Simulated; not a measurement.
ZrS2, response to strain

Base system: ZrS₂ in the CdI2 type structure (space group P-3m1, No. 164; layered, stacked along the Cartesian z axis).

```
ZrS2
1.0
    3.57808     0.00000     0.00000
   -1.78904     3.09871     0.00000
    0.00000     0.00000     5.54013
Zr S
1 2
Direct
  0.00000   0.00000   0.00000
  0.33333   0.66667   0.26473
  0.66667   0.33333   0.73527
```

Cartesian axes are those of the cell as printed.

Strains are applied to the cell and any free atomic positions relax.

Level of theory: Kohn–Sham DFT with the PBEsol-D3(BJ) functional, run with PAW and 420 eV plane waves, spin-orbit coupling left out.

Candidates:
(a) uniaxial strain ε_xx = +0.50 %
(b) uniaxial strain ε_xx = +3.00 %
(c) uniaxial strain ε_xx = +1.00 %
(d) uniaxial strain ε_xx = −2.00 %

Base values:

The smallest direct gap is 1.22 eV.

Problem. Order them by smallest direct gap, highest first.

Solution. (a) uniaxial strain ε_xx = +0.50 % (1.19 eV), (c) uniaxial strain ε_xx = +1.00 % (1.16 eV), (d) uniaxial strain ε_xx = −2.00 % (1.09 eV), (b) uniaxial strain ε_xx = +3.00 % (1.06 eV)

Whether these cells are dynamically stable was not tested.
